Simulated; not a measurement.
Starting geometry of a relaxation of a model of amorphous Si28O39 on polar orthorhombic HfO2 (001), as a machine-learned potential (CHGNet) left it. It is a model cell: composition and starting density were chosen by hand.

```yaml
crystal:
  lattice:
    - [10.58774, 0.00000, 0.00000]
    - [0.00000, 10.13816, 0.00000]
    - [0.00000, 0.00000, 22.67044]
  atoms:
    - { symbol: Hf, position: [0.27014, 0.35503, 0.07068] }
    - { symbol: Hf, position: [0.01167, 0.12294, 0.07170] }
    - { symbol: Hf, position: [0.27185, 0.85938, 0.07019] }
    - { symbol: Hf, position: [0.01286, 0.63658, 0.07073] }
    - { symbol: Hf, position: [0.76626, 0.34960, 0.06706] }
    - { symbol: Hf, position: [0.50754, 0.12664, 0.07063] }
    - { symbol: Hf, position: [0.77043, 0.86211, 0.07593] }
    - { symbol: Hf, position: [0.50873, 0.62473, 0.07029] }
    - { symbol: Hf, position: [0.47877, 0.36595, 0.18222] }
    - { symbol: Hf, position: [0.23030, 0.13058, 0.18500] }
    - { symbol: Hf, position: [0.48108, 0.86419, 0.17967] }
    - { symbol: Hf, position: [0.23244, 0.63059, 0.18221] }
    - { symbol: Hf, position: [0.98328, 0.36210, 0.18059] }
    - { symbol: Hf, position: [0.72694, 0.13323, 0.18438] }
    - { symbol: Hf, position: [0.97980, 0.86879, 0.18244] }
    - { symbol: Hf, position: [0.73276, 0.62556, 0.18217] }
    - { symbol: Hf, position: [0.26741, 0.36859, 0.29491] }
    - { symbol: Hf, position: [0.01171, 0.13365, 0.29752] }
    - { symbol: Hf, position: [0.27169, 0.87232, 0.29238] }
    - { symbol: Hf, position: [0.01431, 0.63079, 0.29145] }
    - { symbol: Hf, position: [0.77283, 0.36715, 0.29786] }
    - { symbol: Hf, position: [0.51821, 0.12895, 0.29576] }
    - { symbol: Hf, position: [0.76335, 0.86462, 0.29326] }
    - { symbol: Hf, position: [0.51979, 0.63293, 0.29415] }
    - { symbol: Hf, position: [0.49356, 0.35376, 0.40650] }
    - { symbol: Hf, position: [0.23496, 0.14064, 0.40398] }
    - { symbol: Hf, position: [0.48827, 0.86861, 0.40900] }
    - { symbol: Hf, position: [0.23979, 0.63919, 0.39877] }
    - { symbol: Hf, position: [0.99941, 0.37864, 0.41539] }
    - { symbol: Hf, position: [0.74438, 0.13201, 0.41028] }
    - { symbol: Hf, position: [0.98293, 0.86125, 0.39760] }
    - { symbol: Hf, position: [0.73821, 0.62711, 0.40851] }
    - { symbol: O, position: [0.12592, 0.24918, 0.01269] }
    - { symbol: O, position: [0.35847, 0.20138, 0.01019] }
    - { symbol: O, position: [0.12441, 0.74463, 0.00757] }
    - { symbol: O, position: [0.35852, 0.70509, 0.01503] }
    - { symbol: O, position: [0.62746, 0.24386, 0.00856] }
    - { symbol: O, position: [0.85814, 0.18724, 0.01309] }
    - { symbol: O, position: [0.62173, 0.74713, 0.00767] }
    - { symbol: O, position: [0.85724, 0.71240, 0.02299] }
    - { symbol: O, position: [0.42659, 0.45578, 0.05386] }
    - { symbol: O, position: [0.17926, 0.01616, 0.03138] }
    - { symbol: O, position: [0.42978, 0.95580, 0.05611] }
    - { symbol: O, position: [0.17590, 0.51638, 0.03395] }
    - { symbol: O, position: [0.90889, 0.45208, 0.01258] }
    - { symbol: O, position: [0.67690, 0.01633, 0.03838] }
    - { symbol: O, position: [0.93518, 0.95008, 0.06045] }
    - { symbol: O, position: [0.67771, 0.52067, 0.03793] }
    - { symbol: O, position: [0.13088, 0.26334, 0.12687] }
    - { symbol: O, position: [0.37942, 0.22362, 0.12607] }
    - { symbol: O, position: [0.12991, 0.76114, 0.12180] }
    - { symbol: O, position: [0.37952, 0.72345, 0.12634] }
    - { symbol: O, position: [0.63132, 0.26590, 0.12392] }
    - { symbol: O, position: [0.88130, 0.22843, 0.12434] }
    - { symbol: O, position: [0.63157, 0.76030, 0.12511] }
    - { symbol: O, position: [0.88451, 0.72581, 0.12988] }
    - { symbol: O, position: [0.30824, 0.45564, 0.15640] }
    - { symbol: O, position: [0.06436, 0.03651, 0.15461] }
    - { symbol: O, position: [0.30473, 0.95522, 0.15644] }
    - { symbol: O, position: [0.06508, 0.52769, 0.14611] }
    - { symbol: O, position: [0.81872, 0.46397, 0.14219] }
    - { symbol: O, position: [0.56402, 0.03475, 0.15279] }
    - { symbol: O, position: [0.80624, 0.95967, 0.15875] }
    - { symbol: O, position: [0.56491, 0.53156, 0.15397] }
    - { symbol: O, position: [0.11224, 0.26900, 0.24080] }
    - { symbol: O, position: [0.36237, 0.23157, 0.23976] }
    - { symbol: O, position: [0.11243, 0.76410, 0.23490] }
    - { symbol: O, position: [0.36512, 0.72984, 0.23810] }
    - { symbol: O, position: [0.61177, 0.26521, 0.23940] }
    - { symbol: O, position: [0.86416, 0.23148, 0.23954] }
    - { symbol: O, position: [0.61236, 0.76462, 0.23650] }
    - { symbol: O, position: [0.86157, 0.73108, 0.23871] }
    - { symbol: O, position: [0.43289, 0.46442, 0.26520] }
    - { symbol: O, position: [0.18136, 0.03749, 0.26648] }
    - { symbol: O, position: [0.43545, 0.96674, 0.26084] }
    - { symbol: O, position: [0.18282, 0.53369, 0.26306] }
    - { symbol: O, position: [0.93030, 0.46784, 0.25763] }
    - { symbol: O, position: [0.68184, 0.03431, 0.26435] }
    - { symbol: O, position: [0.93619, 0.96393, 0.26482] }
    - { symbol: O, position: [0.68393, 0.53009, 0.26393] }
    - { symbol: O, position: [0.13241, 0.27566, 0.35461] }
    - { symbol: O, position: [0.38398, 0.23386, 0.35147] }
    - { symbol: O, position: [0.13372, 0.77397, 0.34687] }
    - { symbol: O, position: [0.38168, 0.73318, 0.34996] }
    - { symbol: O, position: [0.63354, 0.26801, 0.35394] }
    - { symbol: O, position: [0.88478, 0.22868, 0.35510] }
    - { symbol: O, position: [0.63309, 0.76461, 0.34828] }
    - { symbol: O, position: [0.88401, 0.72549, 0.34887] }
    - { symbol: O, position: [0.32412, 0.46614, 0.37986] }
    - { symbol: O, position: [0.07008, 0.03864, 0.38009] }
    - { symbol: O, position: [0.32627, 0.97444, 0.37045] }
    - { symbol: O, position: [0.07710, 0.53899, 0.37211] }
    - { symbol: O, position: [0.83550, 0.47015, 0.37214] }
    - { symbol: O, position: [0.57669, 0.03419, 0.37735] }
    - { symbol: O, position: [0.82552, 0.97184, 0.36935] }
    - { symbol: O, position: [0.57418, 0.52618, 0.37877] }
    - { symbol: O, position: [0.15413, 0.29282, 0.47181] }
    - { symbol: O, position: [0.38179, 0.19994, 0.46433] }
    - { symbol: O, position: [0.25568, 0.77197, 0.55367] }
    - { symbol: O, position: [0.37421, 0.70202, 0.45975] }
    - { symbol: O, position: [0.61883, 0.29061, 0.47060] }
    - { symbol: O, position: [0.85549, 0.28133, 0.46666] }
    - { symbol: O, position: [0.62575, 0.77432, 0.45644] }
    - { symbol: O, position: [0.85808, 0.77838, 0.45897] }
    - { symbol: O, position: [0.48331, 0.69617, 0.56933] }
    - { symbol: O, position: [0.23302, 0.00228, 0.47949] }
    - { symbol: O, position: [0.47098, 0.96019, 0.49071] }
    - { symbol: O, position: [0.28890, 0.51400, 0.52660] }
    - { symbol: O, position: [0.03951, 0.49605, 0.48975] }
    - { symbol: O, position: [0.74681, 0.01188, 0.48190] }
    - { symbol: O, position: [0.10935, 0.78712, 0.46095] }
    - { symbol: O, position: [0.73857, 0.51903, 0.48361] }
    - { symbol: Si, position: [0.16827, 0.87182, 0.51489] }
    - { symbol: Si, position: [0.22058, 0.25865, 0.77344] }
    - { symbol: Si, position: [0.72498, 0.12468, 0.98879] }
    - { symbol: Si, position: [0.09972, 0.09926, 0.86555] }
    - { symbol: Si, position: [0.35708, 0.66300, 0.52980] }
    - { symbol: Si, position: [0.74229, 0.36461, 0.50227] }
    - { symbol: Si, position: [0.87911, 0.46215, 0.94096] }
    - { symbol: Si, position: [0.36903, 0.07092, 0.50729] }
    - { symbol: Si, position: [0.19716, 0.03363, 0.61088] }
    - { symbol: Si, position: [0.66562, 0.56782, 0.70535] }
    - { symbol: Si, position: [0.23097, 0.63339, 0.98995] }
    - { symbol: Si, position: [0.40278, 0.62254, 0.75392] }
    - { symbol: Si, position: [0.08334, 0.29620, 0.64970] }
    - { symbol: Si, position: [0.45797, 0.08835, 0.77554] }
    - { symbol: Si, position: [0.68372, 0.04573, 0.85303] }
    - { symbol: Si, position: [0.22679, 0.64398, 0.85549] }
    - { symbol: Si, position: [0.27453, 0.88042, 0.72508] }
    - { symbol: Si, position: [0.78151, 0.81731, 0.77224] }
    - { symbol: Si, position: [0.15612, 0.41814, 0.52160] }
    - { symbol: Si, position: [0.73931, 0.85410, 0.49197] }
    - { symbol: Si, position: [0.73177, 0.64098, 0.99443] }
    - { symbol: Si, position: [0.78159, 0.30636, 0.64297] }
    - { symbol: Si, position: [0.60547, 0.76997, 0.60164] }
    - { symbol: Si, position: [0.05914, 0.44234, 0.83845] }
    - { symbol: Si, position: [0.05917, 0.84533, 0.81367] }
    - { symbol: Si, position: [0.22467, 0.13759, 0.98706] }
    - { symbol: Si, position: [0.86923, 0.26566, 0.85341] }
    - { symbol: Si, position: [0.66547, 0.01663, 0.67986] }
    - { symbol: O, position: [0.09776, 0.95020, 0.56835] }
    - { symbol: O, position: [0.99305, 0.20329, 0.88644] }
    - { symbol: O, position: [0.13550, 0.37417, 0.59129] }
    - { symbol: O, position: [0.77728, 0.15763, 0.82228] }
    - { symbol: O, position: [0.19032, 0.35610, 0.82982] }
    - { symbol: O, position: [0.74995, 0.34328, 0.57417] }
    - { symbol: O, position: [0.24844, 0.58686, 0.92163] }
    - { symbol: O, position: [0.72766, 0.66777, 0.75535] }
    - { symbol: O, position: [0.58521, 0.91366, 0.63632] }
    - { symbol: O, position: [0.33847, 0.73127, 0.71378] }
    - { symbol: O, position: [0.37155, 0.22276, 0.76846] }
    - { symbol: O, position: [0.79975, 0.34244, 0.90800] }
    - { symbol: O, position: [0.71878, 0.42040, 0.68856] }
    - { symbol: O, position: [0.65140, 0.65486, 0.64657] }
    - { symbol: O, position: [0.20977, 0.09831, 0.91701] }
    - { symbol: O, position: [0.73613, 0.15036, 0.65336] }
    - { symbol: O, position: [0.71139, 0.05741, 0.92403] }
    - { symbol: O, position: [0.01405, 0.47780, 0.90627] }
    - { symbol: O, position: [0.71240, 0.89626, 0.82781] }
    - { symbol: O, position: [0.52143, 0.53858, 0.73442] }
    - { symbol: O, position: [0.53638, 0.08431, 0.83800] }
    - { symbol: O, position: [0.72510, 0.80348, 0.55936] }
    - { symbol: O, position: [0.92543, 0.78081, 0.79296] }
    - { symbol: O, position: [0.01623, 0.96727, 0.85568] }
    - { symbol: O, position: [0.55961, 0.08323, 0.72260] }
    - { symbol: O, position: [0.26644, 0.94603, 0.66105] }
    - { symbol: O, position: [0.15229, 0.12426, 0.79785] }
    - { symbol: O, position: [0.76673, 0.92105, 0.71620] }
    - { symbol: O, position: [0.31924, 0.09713, 0.57475] }
    - { symbol: O, position: [0.36462, 0.62358, 0.82196] }
    - { symbol: O, position: [0.10480, 0.13953, 0.64037] }
    - { symbol: O, position: [0.11476, 0.58104, 0.81293] }
    - { symbol: O, position: [0.13287, 0.86471, 0.75075] }
    - { symbol: O, position: [0.36809, 0.95664, 0.77090] }
    - { symbol: O, position: [0.77927, 0.58649, 0.93089] }
    - { symbol: O, position: [0.16272, 0.32417, 0.71241] }
    - { symbol: O, position: [0.17415, 0.79277, 0.85818] }
    - { symbol: O, position: [0.93257, 0.32037, 0.65760] }
    - { symbol: O, position: [0.93452, 0.37369, 0.80693] }
```

Calculation: PBE, scalar-relativistic without spin-orbit coupling (plane waves to 420 eV, PAW). Sampling: the zone centre alone; Fermi-Dirac width 0.05 eV; no spin polarisation. The cell may change along c alone.

Cut-offs for bonds: Hf-Hf 3.34 Å, Hf-O 2.64 Å, Hf-Si 2.89 Å, O-O 1.58 Å, O-Si 1.92 Å, Si-Si 2.60 Å. Two cations that share two anions don't count as bonded, nor two that share one unless they lie closer than Hf-Hf 3.25 Å, Hf-Si 2.81 Å, Si-Si 2.38 Å.

What does the relaxation do?

The energy falls by 15 meV/atom in 27 steps, and the largest force component goes from 2.04 to 0.019 eV/Å. The calculation finished and met its thresholds. The volume changes by -1.1 %, to 2406.8 Å³ (the energy change holds a step of up to some meV/atom where a fresh plane-wave basis is taken at the new cell). Stress components of up to 1.3 GPa stay. Mean coordination at one set of cut-offs (metal atoms count anions alone where O, N, F or Cl are present; crystal and film together): Hf 6.91 to 6.94, O 2.79 to 2.80, Si 3.96 to 3.96. A later run seeded with moments lost them.

Which 6 atoms move most, and how (Å, apart from the cell's own change and a common shift)?


```
atom      dx     dy     dz
-----  -----  -----  -----
O109    0.72   0.29  -0.30
Si124  -0.26  -0.65   0.00
Si114   0.35   0.57  -0.09
O167    0.24   0.43  -0.20
O164    0.24   0.24  -0.35
Si116   0.21   0.25  -0.29
```
